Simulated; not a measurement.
We look at the formation energy of Ba3PtC (anti-perovskite, Pm-3m) from the elements. Reaction: C (graphite) + Pt (fcc) + 3 Ba (bcc) → Ba3PtC (anti-perovskite). Negative: the products are lower in energy. The value is per atom of the solid.

Ba3PtC (anti-perovskite, Pm-3m), 5 atoms in the cell; this is a cell from a database of computed structures that this text hasn't matched to a measured one, k-point mesh 10×10×10 on the run's own vectors.
```
Ba3PtC
1.0
    5.42597     0.00000     0.00000
    0.00000     5.42597     0.00000
    0.00000     0.00000     5.42597
Ba Pt C
3 1 1
Cartesian
  2.71298   0.00000   2.71298
  0.00000   2.71298   2.71298
  2.71298   2.71298   0.00000
  0.00000   0.00000   0.00000
  2.71298   2.71298   2.71298
```

C (graphite, P6₃/mmc), 4 atoms in the cell, k-point mesh 18×18×6 on the run's own vectors. Conventional cell: a = b = 2.465 Å, c = 6.742 Å, α = β = 90.00°, γ = 120.00°.

Pt (fcc, Fm-3m), 1 atom in the cell, k-point mesh 26×26×26 on the run's own vectors. Conventional cell: a = 3.9302 Å, b = 3.9302 Å, c = 3.9302 Å, α = 90.00°, β = 90.00°, γ = 90.00°.

Ba (bcc, Im-3m), 1 atom in the cell, k-point mesh 18×18×18 on the run's own vectors. Conventional cell: a = b = c = 4.922 Å, α = β = γ = 90.00°.

All numbers come from an electronic-structure code, plane waves with PAW, the program's default PAW set, cutoff 420 eV, 500 eV for r2SCAN. The structures are at rest with PBE+D3(BJ); other levels are single points on them. Neutral cells; Fermi-Dirac smearing of at most 0.10 eV in the solids, energies taken to zero width. The lattices are those relaxed with PBE+D3(BJ), so at other levels the solids can be strained, which adds to the spread. A dispersion term (D3(BJ), or D4 for r2SCAN) was computed beside these levels and is taken off wherever the name lacks it. No zero-point or thermal terms. Cells are local rest points, mostly with their start's symmetry. Spin-orbit coupling is left out.

### Question
What is the computed value (PBE+D3(BJ))?

### Answer
0.28 eV/atom, for C (graphite) + Pt (fcc) + 3 Ba (bcc) → Ba3PtC (anti-perovskite).

### Question
List the value at the remaining levels and say how far they part.

### Answer
| Method | value (eV/atom) | less PBE+D3(BJ) |
|---|---|---|
| PBE | 0.26 | -0.02 |
| r2SCAN | 0.20 | -0.08 |

The levels span 0.08 eV/atom, from r2SCAN (0.20) to PBE+D3(BJ) (0.28).
